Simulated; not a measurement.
The reference is KNbO₃ (space group P4mm, No. 99; a = 3.9753 Å, c = 4.1075 Å).

All numbers come from r2SCAN/PAW, spin-orbit coupling left out.

Before the change:

```
Property                                Value
----------------------------  ---------------
Gap between the host's bands          2.00 eV
Gap character                 indirect, A → Γ
```

It is then changed as follows: 0.195 holes added to each cell, a density of 3.0×10^21 cm⁻³, with a uniform compensating background at fixed cell and a 300 K Fermi–Dirac width.

Task: Predict the new Fermi level from band edge.

Result: The Fermi level relative to the doped band's edge (positive inside the band; to 0.05 eV) comes out as +0.20 eV.

Task: How does this affect the gap between the host's bands?

Result: The gap between the host's bands rises by 0.164 eV, from 2.00 eV to 2.17 eV.

Task: How does this affect the gap character?

Result: The gap character stays indirect, A → Γ.

Carriers are added with a uniform compensating background; total energy and stress of such cells depend on the potential's zero and are not compared; many-body gap narrowing is missing at this level. Stability against distortions was not tested. This is not the structure that KNbO3 has at room temperature and ambient pressure.
